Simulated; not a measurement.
**MoSi2: pressure series**

Consider MoSi2 (space group I4/mmm, No. 139).

```xyz
3
Lattice="-1.5951 1.5951 3.9103 1.5951 -1.5951 3.9103 1.5951 1.5951 -3.9103" Properties=species:S:1:pos:R:3 pbc="T T T"
Mo     0.0000     0.0000     0.0000
Si     0.0000     0.0000     2.6206
Si     0.0000     0.0000     5.2000
```

Cell and atoms are relaxed at each pressure.

Levels (PAW): PBEsol (420 eV, no spin-orbit coupling); r2SCAN (500 eV, no SOC); PBEsol+SOC (420 eV, noncollinear with spin-orbit coupling).

Pressures by level, all at the geometries relaxed with PBEsol:

```csv
case,PBEsol,r2SCAN,PBEsol+SOC
base,0.0 GPa,1.4 GPa,0.0 GPa
pressure −2 GPa,-2.0 GPa,-0.6 GPa,-2.0 GPa
pressure −1 GPa,-1.0 GPa,0.4 GPa,-1.0 GPa
pressure 0.3 GPa,0.3 GPa,1.7 GPa,0.3 GPa
pressure 0.7 GPa,0.7 GPa,2.2 GPa,0.7 GPa
pressure 3 GPa,3.0 GPa,4.5 GPa,3.0 GPa
pressure 5 GPa,5.0 GPa,6.6 GPa,5.0 GPa
pressure 10 GPa,10.0 GPa,11.7 GPa,10.0 GPa
```

Single points use the geometry relaxed with PBEsol. Their cutoffs differ, which shifts pressures a little. The spin-orbit shifts are approximate. Load acts through the strain it causes; cell and atoms are relaxed under it. Stability against distortions was not tested. No other phases were tried under pressure. The runs without spin-orbit coupling are not spin-polarised.
